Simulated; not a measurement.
## Carrier doping in hypothetical P4_2/mnm BAs

Base system: BAs (space group P4_2/mnm, No. 136; a = 5.889 Å, c = 3.389 Å; a hypothetical phase, not in the database extracts checked).

Carriers are added at fixed cell with a uniform background; the Fermi–Dirac width is that of 300 K.

Levels (PAW): PBE (420 eV, no SOC); PBEsol (420 eV, no spin-orbit coupling).

The base cell above is that of PBE; each level relaxes its own structures.

```json
[
 {"case": "electrons 2.0×10^21 cm⁻³", "shift of the gap caused by the change, PBE": "-0.06 eV", "shift of the gap caused by the change, PBEsol": "?"},
 {"case": "electrons 3.0×10^21 cm⁻³", "shift of the gap caused by the change, PBE": "-0.08 eV", "shift of the gap caused by the change, PBEsol": "-0.06 eV"},
 {"case": "electrons 5.0×10^21 cm⁻³", "shift of the gap caused by the change, PBE": "-0.12 eV", "shift of the gap caused by the change, PBEsol": "?"},
 {"case": "electrons 7.0×10^21 cm⁻³", "shift of the gap caused by the change, PBE": "-0.15 eV", "shift of the gap caused by the change, PBEsol": "?"},
 {"case": "holes 2.0×10^21 cm⁻³", "shift of the gap caused by the change, PBE": "+0.06 eV", "shift of the gap caused by the change, PBEsol": "?"},
 {"case": "holes 3.0×10^21 cm⁻³", "shift of the gap caused by the change, PBE": "+0.08 eV", "shift of the gap caused by the change, PBEsol": "+0.08 eV"},
 {"case": "holes 5.0×10^21 cm⁻³", "shift of the gap caused by the change, PBE": "+0.12 eV", "shift of the gap caused by the change, PBEsol": "+0.12 eV"},
 {"case": "holes 7.0×10^21 cm⁻³", "shift of the gap caused by the change, PBE": "+0.18 eV", "shift of the gap caused by the change, PBEsol": "+0.17 eV"}
]
```

### Question
What belongs in the blanks?

### Answer

- electrons 2.0×10^21 cm⁻³, shift of the gap caused by the change, PBEsol: -0.04 eV
- electrons 5.0×10^21 cm⁻³, shift of the gap caused by the change, PBEsol: -0.09 eV
- electrons 7.0×10^21 cm⁻³, shift of the gap caused by the change, PBEsol: -0.11 eV
- holes 2.0×10^21 cm⁻³, shift of the gap caused by the change, PBEsol: +0.06 eV

The two levels differ by at most about 0.04 eV. They put the cases in the same order.

Carriers are added with a uniform compensating background; total energy and stress of such cells depend on the potential's zero and are not compared; many-body gap narrowing is missing at this level. Stability against distortions was not tested.
